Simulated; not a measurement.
GaAs under load (space group I-4m2), r2SCAN with spin-orbit coupling, rigid bands. Condition of this run: biaxial stress xx = yy = 1 GPa (compression positive) (the target of the relaxation). Band gap 0.90 eV, N_c = 3.52e17 cm⁻³ and N_v = 5.53e18 cm⁻³ at 300 K, conductivity masses along x (a = (0.00, 2.81, 2.85) Å; b = (2.81, 0.00, 2.85) Å; c = (2.81, 2.81, 0.00) Å) of 0.0601 mₑ (electrons) and 0.353 mₑ (holes). Take k_BT = 0.02585 eV.

### Question
Find the intrinsic carrier density and the intrinsic Fermi level.

### Answer
n_i = √(N_c N_v) exp(−E_g/2k_BT) = 1.40e18 × exp(−17.41) = 3.8e10 cm⁻³. The level lies (k_BT/2) ln(N_v/N_c) = 36 meV from mid-gap (positive towards the conduction band). Each 0.1 eV added to the gap lowers n_i by a factor of 6.9.

### Question
What thermal injection velocity √(2k_BT/πm) limits a ballistic channel along the direction named?

### Answer
2.19e7 cm/s for electrons and 9.06e6 cm/s for holes, a ratio of √(m_h/m_e) = 2.42, for dilute carriers.

### Question
What built-in voltage has an abrupt junction with N_A = 1e16 and N_D = 1e17 cm⁻³, all dopants ionised?

### Answer
V_bi = E_g/e − (k_BT/e) ln(N_c N_v/(N_A N_D)) = 0.90 − 0.02585 × 7.57 = 0.70 V, for the computed gap.

Rigid bands with the computed gap; masses take one relaxation time for all states.
